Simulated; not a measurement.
```xyz
2
Lattice="11.0000 0.0000 0.0000 0.0000 11.0000 0.0000 0.0000 0.0000 4.4821" Properties=species:S:1:pos:R:3 pbc="T T T"
Sr     5.5000     5.5000     0.0000
O      5.5000     5.5000     2.2410
```

Level of theory: PBE (plane waves to 420 eV, PAW). Mesh 1×1×66. No spin polarisation. Isolated but for its images some 11 Å away. A hypothetical model. It keeps the symmetry and period of its start, so it need not be a minimum against all distortions. Pairing along the axis, which can change the gap, is among the distortions not tried.

Q: Tabulate the two highest filled and two lowest empty levels along the axis, from the valence top.

A: 
```csv
k (2π/c),v2 (eV),v1 (eV),c1 (eV),c2 (eV)
0.000,-1.15,0.00,0.65,–
0.042,-1.16,-0.05,0.67,–
0.083,-1.18,-0.18,0.70,–
0.125,-1.23,-0.40,0.77,–
0.167,-1.28,-0.66,0.85,–
0.208,-1.34,-0.96,0.95,–
0.250,-1.41,-1.27,1.07,–
0.292,-1.47,-1.47,1.21,–
0.333,-1.52,-1.52,–,–
0.375,-1.57,-1.57,–,–
0.417,-1.61,-1.61,–,–
0.458,-1.63,-1.63,–,–
0.500,-1.64,-1.64,–,–
```
A dash stands for levels within 1 eV of the vacuum level or above it.
